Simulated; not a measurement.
Take AlP in the zinc blende structure (space group F-43m, No. 216; a = 5.479 Å) as the base.

Perturbation: every Al is replaced by In, then cell and atoms are relaxed.

The values are results of Kohn–Sham DFT with the r2SCAN functional, run with PAW and 500 eV plane waves, without spin-orbit coupling, not measurements.

Base, band edges from the VBM (valence, conduction): X -2.16, 1.93; W -2.85, 4.70; L -0.79, 3.28; Γ 0.00, 3.91; K -1.78, 2.81; U -1.78, 2.81 eV.

Problem. Give the band edges at the high-symmetry points of the new zone, measured from its valence-band maximum.

Solution. 
| point | valence edge (eV) | conduction edge (eV) |
|---|---|---|
| Γ | 0.00 | 1.03 |
| X | -2.33 | 2.04 |
| U | -1.94 | 2.65 |
| K | -1.94 | 2.65 |
| L | -0.97 | 1.80 |
| W | -2.89 | 4.57 |

The gap is 1.03 eV, direct at Γ.

Gaps are Kohn–Sham eigenvalue differences; semilocal functionals usually give less than the measured gap. Stability against distortions was not tested.
